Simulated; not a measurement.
Take HgS (space group P3_221, No. 154; a = 4.465 Å, c = 9.758 Å; made of chains) as the base. Axes: x lies along a and z along c of the hexagonal cell.

Method: PBE (plane waves to 420 eV, PAW, no spin-orbit coupling).

Base values:

The band gap is 1.83 eV.

Now apply this change: the symmetric strain tensor [-0.0299 -0.0087 -0.0125; -0.0087 -0.0142 0.0026; -0.0125 0.0026 0.0029], atoms relaxed at fixed cell.

Predict the new band gap.

The band gap falls by 0.14 eV to 1.69 eV.

Spin-orbit coupling, missing from the scalar runs, can matter with Hg. Stability against distortions was not tested. No dispersion term is included, though the crystal is made of layers, chains or molecules, so its spacings can come out too wide.

The program is a code for electronic structure.
